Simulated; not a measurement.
Starting geometry of a relaxation of a model of amorphous Si24O48Rh, as a machine-learned potential (CHGNet) left it. It is a model cell: composition and starting density were chosen by hand, and all elements were melted together.

```
CELL_PARAMETERS angstrom
     10.32154     0.00000     0.00000
      0.00000    10.32154     0.00000
      0.00000     0.00000    10.32154
ATOMIC_POSITIONS crystal
  Si 0.06103 0.49188 0.19182
  Si 0.21760 0.11575 0.58755
  Si 0.17680 0.32227 0.00221
  Si 0.43382 0.23071 0.97947
  Si 0.91401 0.69067 0.10661
  Si 0.47821 0.73799 0.21973
  Si 0.75162 0.20110 0.71474
  Si 0.80028 0.47408 0.27546
  Si 0.57673 0.47912 0.07685
  Si 0.31047 0.87799 0.77573
  Si 0.33307 0.62760 0.60977
  Si 0.02043 0.95405 0.42839
  Si 0.82249 0.75350 0.85670
  Si 0.06961 0.86843 0.94579
  Si 0.94467 0.14522 0.94917
  Si 0.54163 0.80728 0.48736
  Si 0.82126 0.07508 0.22028
  Si 0.53903 0.01000 0.14412
  Si 0.20064 0.71177 0.35988
  Si 0.45615 0.09263 0.41327
  Si 0.71552 0.25968 0.43484
  Si 0.30382 0.35462 0.75544
  Si 0.69802 0.49793 0.80339
  Si 0.61455 0.93237 0.73280
  O  0.51987 0.10060 0.01351
  O  0.42897 0.27805 0.82503
  O  0.97601 0.78998 0.84026
  O  0.78250 0.20011 0.30714
  O  0.64585 0.85361 0.59692
  O  0.13854 0.85572 0.37853
  O  0.57149 0.19580 0.45381
  O  0.94215 0.00507 0.29558
  O  0.83270 0.63941 0.24702
  O  0.02120 0.80916 0.08944
  O  0.46830 0.90460 0.78922
  O  0.17727 0.40203 0.13943
  O  0.33305 0.73109 0.27761
  O  0.58192 0.75836 0.34107
  O  0.72419 0.42007 0.40570
  O  0.47005 0.67991 0.54974
  O  0.48648 0.35103 0.06955
  O  0.08561 0.07609 0.50867
  O  0.21463 0.25055 0.67417
  O  0.34913 0.48047 0.66836
  O  0.79840 0.22365 0.56535
  O  0.94717 0.41427 0.27137
  O  0.48747 0.86145 0.12057
  O  0.85486 0.12719 0.07588
  O  0.50881 0.60152 0.14704
  O  0.32457 0.14892 0.47534
  O  0.71307 0.44213 0.14794
  O  0.86603 0.16175 0.81354
  O  0.60736 0.52184 0.92606
  O  0.79039 0.61955 0.77011
  O  0.79351 0.71720 0.00913
  O  0.03763 0.02080 0.93749
  O  0.72483 0.87229 0.82853
  O  0.68881 0.99030 0.19567
  O  0.03140 0.27337 0.97192
  O  0.22566 0.63203 0.49428
  O  0.21953 0.41177 0.87794
  O  0.25477 0.99510 0.68472
  O  0.63858 0.08981 0.72062
  O  0.10986 0.61350 0.27734
  O  0.92366 0.87472 0.52356
  O  0.46084 0.94283 0.46747
  O  0.70543 0.35059 0.75876
  O  0.28928 0.73277 0.71736
  O  0.98806 0.55708 0.06513
  O  0.22463 0.86339 0.91083
  O  0.45354 0.08340 0.25591
  O  0.28234 0.20529 0.02071
  Rh 0.87190 0.74379 0.40448
```

Calculation: PBE, scalar-relativistic without spin-orbit coupling (plane waves to 420 eV, PAW). Sampling: the zone centre alone; Fermi-Dirac width 0.02 eV; collinear spin, started from a total moment of 1 μB (at the end a net moment of 1.0 μB, with unpaired spins of both signs, a broken-symmetry state; no other order was tried). The cell is held.

Cut-offs for bonds: Si-Si 2.60 Å, Si-O 1.92 Å, Si-Rh 2.78 Å, O-O 1.58 Å, O-Rh 2.50 Å, Rh-Rh 3.12 Å. Two cations that share two anions don't count as bonded, nor two that share one unless they lie closer than Si-Si 2.38 Å, Si-Rh 2.71 Å, Rh-Rh 3.04 Å.

**Question.** What does the relaxation do?

**Answer.** The energy falls by 21 meV/atom in 19 steps, and the largest force component goes from 1.56 to 0.010 eV/Å. The run converged. Stress components of up to 2.9 GPa stay. Mean coordination at one set of cut-offs (Rh counts O alone; Si counts O and Rh, and one Si has only three O neighbours): Si 4.00 to 4.00, O 2.02 to 2.04, Rh 2.00 to 3.00.

**Question.** Which 12 atoms move most, and how (Å, apart from the cell's own change and a common shift)?

**Answer.** 
```
atom     dx     dy     dz
----  -----  -----  -----
Rh73  -1.03   0.54  -0.01
O29   -0.17  -0.01   0.39
Si23  -0.33   0.08  -0.21
O57   -0.16   0.06   0.34
O67    0.09   0.03   0.35
O35   -0.15   0.18   0.24
O65   -0.18   0.09  -0.26
Si24  -0.11   0.09   0.29
O66    0.28   0.00  -0.07
O48    0.00   0.27   0.05
O45   -0.14   0.16   0.14
Si16   0.24  -0.02   0.08
```
